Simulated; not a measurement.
Nb vacancy (V_Nb) in NbAs (I4_1md) (start: the Nb site; 72-site cell, 4×4×3 shifted sampling), charge 0. Method: PBE, PAW (plane waves to 420 eV).

| Property | Value |
|---|---|
| total energy of the defect cell | -334197.3021 eV |
| total energy of the perfect cell | -338753.0102 eV |
| μ(Nb) in bcc Nb, atoms added −1 | -4552.2822 eV |
| Δμ(Nb), Nb-rich | 0.000 eV |

Work out the formation energy.

E_f = E(defect) − E(perfect) − Σ n μ = 4555.708 − (4552.282) = 3.43 eV.
